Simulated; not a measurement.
Band offset of BaS/NaI (001) on NaI by the potential line-up, from a (001) superlattice of 6 layers of BaS and 6 of NaI (both in the rock salt type), in-plane lattice that of NaI; the cell holds Ba6S6Na6I6. Offsets are the edge of NaI less that of BaS.

Levels used, each named beside its values: PBE (plane waves to 420 eV, PAW); HSE06 (plane waves to 420 eV, PAW). Geometries and values that name no level are of the first. Spin–orbit coupling is left out; PBE gaps are too small against experiment; with elements this heavy it can move edges by tenths of an eV. Its k-point mesh 5×5×1, Fermi–Dirac width 0.01 eV. HSE06 ran on meshes of its own (4×4×3); its edges and gaps are taken over the mesh and over extra points off it, mostly where PBE has its edges.

```tsv
quantity (eV)	BaS	NaI
valence edge over the bulk's mean potential (HSE06)	1.121	-2.042
conduction edge over the same (HSE06)	4.250	2.557
```

In the superlattice the mean electrostatic potential energy in NaI lies +2.854 eV against that in BaS (PBE).

**Question.** Work out the offsets and the type of alignment.

**Answer.** Valence: -2.042 − (1.121) + (+2.854) = -0.31 eV. Conduction: 2.557 − (4.250) + (+2.854) = +1.16 eV. The junction is type I (straddling).
